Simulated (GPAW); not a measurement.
A self-consistent single point of Cr (P4/nmm, 2 atoms in the cell) with GPAW.

Method: PBE, GPAW PAW datasets PBE (gpaw-data 1.0.1) (plane waves; GPAW 25.7.0).

```xyz
2
Lattice="2.8714 0.0000 0.0000 0.0000 2.8714 0.0000 0.0000 0.0000 2.8714" Properties=species:S:1:pos:R:3 pbc="T T T"
Cr     0.0000     0.0000     0.0500
Cr     1.4357     1.4357     1.4357
```
Moments meant for the start (each program seeds them in its own way; μB, in the order of the atoms Cr Cr): 1.5 -1.5.

Reference input (self-consistent single point, DFT PBE, plane waves, GPAW PAW datasets PBE (gpaw-data 1.0.1)): spinpol = true; mode = pw; ecut = 800 eV; xc = PBE; kpts = 5 5 5; mesh shift (steps) = 0 0 0; occupations.name = fermi-dirac; occupations.width = 0.1 eV; nbands = -8; convergence.density = 1e-05 e/electron; symmetry.symmorphic = false; symmetry.tolerance = 0.0005. This run's input differs from it in these lines:

```diff
@@ -20,3 +20,3 @@
             nbands=-8,
-            convergence={'density': 1e-05},
+            convergence={'energy': 8e-14, 'density': 1e-08, 'eigenstates': 8e-18},
             symmetry={'symmorphic': False, 'tolerance': 0.0005},
```

Output (repeated stretches shortened):

```
     iter     time        total  log10-change:  magmom
                         energy   eigst   dens
iter:   1 --:--:--   -19.166622                   -0.0000
iter:   2 --:--:--   -19.071955   -1.47  -1.11    -0.0000
iter:   3 --:--:--   -18.843214   -0.94  -1.14    -0.0000
iter:   4 --:--:--   -18.808027   -2.13  -1.63    -0.0000
iter:   5 --:--:--   -18.839795   -1.58  -1.68    +0.0000
   [... 75 lines left out ...]
iter:  81 --:--:--   -18.844999  -14.59  -7.83    -0.0000
iter:  82 --:--:--   -18.844999  -15.20  -7.71    -0.0000
iter:  83 --:--:--   -18.844999  -14.41  -7.69    -0.0000
   [... lines left out ...]
iter: 100 --:--:--   -18.844999  -17.35c -9.21c   -0.0000

Did not converge!

Here are some tips:

1) Make sure the geometry and spin-state is physically sound.
2) Use less aggressive density mixing.
3) Solve the eigenvalue problem more accurately at each scf-step.
4) Use a smoother distribution function for the occupation numbers.
5) Try adding more empty states.
6) Use enough k-points.
7) Don't let your structure optimization algorithm take too large steps.
8) Solve the Poisson equation more accurately.
9) Better initial guess for the wave functions.

See details here:

    https://gpaw.readthedocs.io/documentation/convergence.html
Traceback (most recent call last):
   [... frames left out ...]
gpaw.KohnShamConvergenceError: Did not converge!  See text output for help.
```

The run ended unconverged after 100 iterations. 

The starting cell has typed, rounded lattice constants, without a prior relaxation at this level. Its lattice was rescaled by up to half a per cent. One atom was moved a little off its site on purpose.

Cost on one core of a shared machine: roughly 40 s.
